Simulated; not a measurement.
# Response to strain in hypothetical CsCl type NbAs

The reference is NbAs in the CsCl type structure (space group Pm-3m, No. 221; a hypothetical phase, not in the database extracts checked; relaxed with 0.1 eV smearing).

```xyz
2
Lattice="3.1808 0.0000 0.0000 0.0000 3.1808 0.0000 0.0000 0.0000 3.1808" Properties=species:S:1:pos:R:3 pbc="T T T"
Nb     0.0000     0.0000     0.0000
As     1.5904     1.5904     1.5904
```

Cartesian axes are those of the cell as printed.

Strains are applied to the cell and any free atomic positions relax; under biaxial strain the out-of-plane vector relaxes too.

Calculations: PBEsol/PAW, no spin-orbit coupling.

Candidates:
(a) biaxial strain +2.36 %, plane normal [111], relaxed out of plane
(b) biaxial strain +0.70 %, plane normal [001], relaxed out of plane
(c) biaxial strain +1.12 %, plane normal [001], relaxed out of plane
(d) biaxial strain +2.08 %, plane normal [111], relaxed out of plane

Notes on the quantities. energy relative to the base: free energy F.

**Question.** Order them by energy relative to the base, lowest first.

**Answer.** (b) biaxial strain +0.70 %, plane normal [001], relaxed out of plane (+1.9 meV/atom), (c) biaxial strain +1.12 %, plane normal [001], relaxed out of plane (+4.7 meV/atom), (d) biaxial strain +2.08 %, plane normal [111], relaxed out of plane (+16 meV/atom), (a) biaxial strain +2.36 %, plane normal [111], relaxed out of plane (+20 meV/atom)

Whether these cells are dynamically stable was not tested. The final runs are not spin-polarised.
